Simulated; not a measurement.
Starting structure for Si on the 1x1 (110) surface of 3C silicon carbide (cut with top plane C + Si), one in a 2x2 cell, started at the site 'hollow C-C-Si-Si'.

Host crystal: 3C silicon carbide, with a band gap (PBE, scalar-relativistic without spin-orbit coupling).

```xyz
49
Lattice="6.1943 0.0000 0.0000 0.0000 8.7600 0.0000 0.0000 0.0000 27.0000" Properties=species:S:1:pos:R:3 pbc="T T T"
C      0.0000     3.2273     9.6400
C      0.0000     7.6073     9.6400
C      3.0971     3.2273     9.6400
C      3.0971     7.6073     9.6400
Si     1.5486     2.3762     9.8826
Si     1.5486     6.7562     9.8826
Si     4.6457     2.3762     9.8826
Si     4.6457     6.7562     9.8826
C      1.5486     1.0384    11.1621
C      1.5486     5.4184    11.1621
C      4.6457     1.0384    11.1621
C      4.6457     5.4184    11.1621
Si     0.0000    -0.0299    11.1216
Si     0.0000     4.3501    11.1216
Si     3.0971    -0.0299    11.1216
Si     3.0971     4.3501    11.1216
C      0.0000     3.2647    12.7216
C      0.0000     7.6447    12.7216
C      3.0971     3.2647    12.7216
C      3.0971     7.6447    12.7216
Si     1.5486     2.1693    12.7410
Si     1.5486     6.5493    12.7410
Si     4.6457     2.1693    12.7410
Si     4.6457     6.5493    12.7410
C      1.5486     1.0745    14.2783
C      1.5486     5.4545    14.2783
C      4.6457     1.0745    14.2783
C      4.6457     5.4545    14.2783
Si     0.0000    -0.0209    14.2591
Si     0.0000     4.3591    14.2591
Si     3.0971    -0.0209    14.2591
Si     3.0971     4.3591    14.2591
C      0.0000     3.2281    15.8378
C      0.0000     7.6081    15.8378
C      3.0971     3.2281    15.8378
C      3.0971     7.6081    15.8378
Si     1.5486     2.1597    15.8784
Si     1.5486     6.5397    15.8784
Si     4.6457     2.1597    15.8784
Si     4.6457     6.5397    15.8784
C      1.5486     1.0368    17.3600
C      1.5486     5.4168    17.3600
C      4.6457     1.0368    17.3600
C      4.6457     5.4168    17.3600
Si     0.0000     0.1858    17.1174
Si     0.0000     4.5658    17.1174
Si     3.0971     0.1858    17.1174
Si     3.0971     4.5658    17.1174
Si     0.0000     2.4615    18.1400
```

Computed with PBE (plane waves to 420 eV, PAW).

Slab: 49 atoms, 7.7 Å thick at the start under the adsorbate (thin: gaps and levels are the slab's own); k 3x3x1, smearing 0.01 eV, dipole-corrected; 24 atoms held, the rest relaxed; held to the start's symmetry, so lower structures may exist; spin-polarised, no spin-orbit, no U, no dispersion correction. Held atoms (counted from 1): 1, 2, 3, 4, 5, 6, 7, 8, 9, 10, 11, 12, 13, 14, 15, 16, 17, 18, 19, 20, 21, 22, 23, 24.

Problem. Which atoms move most when this structure relaxes, how far, and what energy is gained?

Solution. the energy falls by 1.96 eV. The run ends with a moment of 0.8 μB a cell, a value that depends on the mesh. At the end it is bonded to 2 C + Si. In PBE it is, or lies within 0.03 eV of, the lowest of the starts that converged. Moves over a fifth of the largest (Å, atoms counted from 1):

```
atom     Δx     Δy     Δz
----  -----  -----  -----
Si49   0.00  -0.30   0.46
Si46   0.00  -0.20   0.22
C41   -0.12   0.07   0.10
C43    0.12   0.07   0.10
Si47   0.00   0.09   0.14
Si45   0.00  -0.13  -0.05
C36    0.00   0.08   0.08
```

Path of the relaxation:

| step | E − E_final (eV) |
|---|---|
| 1 | 1.958 |
| 2 | 0.813 |
| 3 | 0.221 |
| 4 | 0.022 |
| 6 | 0.001 |
| 7 | 0.001 |
| 8 | 0.000 |
| 9 | 0.000 |
